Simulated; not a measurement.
# A computed series for HgF2: response to strain

The parent structure is HgF$_{2}$ in the fluorite structure (space group Fm-3m, No. 225).

```
HgF2
1.0
    0.00000     2.76938     2.76938
    2.76938     0.00000     2.76938
    2.76938     2.76938     0.00000
Hg F
1 2
Cartesian
  0.00000   0.00000   0.00000
  1.38469   1.38469   1.38469
  4.15407   4.15407   4.15407
```

Cartesian axes are those of the cell as printed.

Strains are applied to the cell and any free atomic positions relax; under biaxial strain the out-of-plane vector relaxes too.

Level of theory: PBEsol, PAW, cutoff 420 eV, without spin-orbit coupling.

Notes on the quantities. in-plane stress: mean in-plane stress (compression positive); energy relative to the base: free energy F.

| change | band gap | in-plane stress | energy relative to the base |
|---|---|---|---|
| base | 0.80 eV | – | 0 meV/atom |
| biaxial strain −2.50 %, plane normal [111], relaxed out of plane | 0.79 eV | +1.3 GPa | +2.7 meV/atom |
| biaxial strain −1.67 %, plane normal [111], relaxed out of plane | 0.77 eV | +0.8 GPa | +1.1 meV/atom |
| biaxial strain −1.25 %, plane normal [111], relaxed out of plane | 0.77 eV | +0.6 GPa | +0.6 meV/atom |
| biaxial strain −0.83 %, plane normal [111], relaxed out of plane | 0.78 eV | +0.4 GPa | +0.3 meV/atom |
| biaxial strain +0.42 %, plane normal [111], relaxed out of plane | 0.77 eV | -0.1 GPa | 0.0 meV/atom |
| biaxial strain +0.83 %, plane normal [111], relaxed out of plane | 0.76 eV | -0.3 GPa | +0.2 meV/atom |
| biaxial strain +1.25 %, plane normal [111], relaxed out of plane | 0.76 eV | -0.3 GPa | +0.4 meV/atom |
| biaxial strain +2.08 %, plane normal [111], relaxed out of plane | 0.78 eV | -0.4 GPa | +0.9 meV/atom |
| biaxial strain +2.50 %, plane normal [111], relaxed out of plane | 0.80 eV | -0.4 GPa | +1.3 meV/atom |

Spin-orbit coupling, missing from the scalar runs, can matter with Hg. No phonon test of stability was made.
